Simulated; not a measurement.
# BeTe, response to strain

The parent structure is BeTe in the zinc blende structure (space group F-43m, No. 216; a = 5.604 Å). Axes: x, y, z lie along the cube axes.

Strains are applied to the cell and any free atomic positions relax; under biaxial strain the out-of-plane vector relaxes too.

Method: PBEsol (PAW, without spin-orbit coupling).

| biaxial strain, plane normal [001], relaxed out of plane (%) | out-of-plane strain (%) |
|---|---|
| -3 | 2.36 |
| -2.5 | 1.98 |
| -2 | 1.59 |
| -1.5 | 1.20 |
| -1 | 0.81 |
| -0.5 | ? |
| 0 | 0.00 |

Task: Fit ε⊥ = −νε + γε² (strains in %) to the rows shown and predict the withheld row.

Result: Least squares on the printed values gives ν = 0.82 (the biaxial Poisson response) and γ = -0.010 (largest residual 0.00 %); this predicts 0.41 %, and the run gives 0.41 %, in agreement.

No phonon test of stability was made.
